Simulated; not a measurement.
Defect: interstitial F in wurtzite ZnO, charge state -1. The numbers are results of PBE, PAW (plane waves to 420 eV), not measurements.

72-site cell at the relaxed PBE lattice, one k-point at (0.125, 0.250, 0.250), smearing 0.01 eV, spin-restricted, no finite-size correction. No zero-point or tunnelling terms. The charge state is imposed; whether it is stable for some Fermi level was not computed. Sites that were not tried may lie lower.

Barriers: single points on a 2×2×2 k-point mesh shifted by half a step along c at the bands' geometries.

A. one F atom jumps by itself; the atom moves 2.51 Å along (0.00, 0.76, 0.00) of the unit cell; the moving atom starts with neighbours O at 2.48, 2 O at 2.52; Zn at 1.96, 2 Zn at 2.26, 2 Zn at 2.43 Å and ends with O at 2.48, 2 O at 2.52; Zn at 1.96, 2 Zn at 2.26, 2 Zn at 2.43 Å; the start lies 0.12 eV above the lowest site run; saddle order not checked, on a symmetry element.
B. one F atom jumps by itself; the atom moves 3.28 Å along (-1.00, 0.00, 0.00) of the unit cell; the moving atom starts with neighbours 3 O at 2.41, 3 O at 2.53; 3 Zn at 2.04, 3 Zn at 2.57 Å and ends with 3 O at 2.41, 3 O at 2.53; 3 Zn at 2.04, 3 Zn at 2.57 Å; saddle order first order.

A band can be held on a symmetry element, so unchecked saddle points there may be too high.

### Question
Put the candidates in order of forward barrier, lowest first, for PBE, PAW.

### Answer
A (0.53 eV), B (0.64 eV)
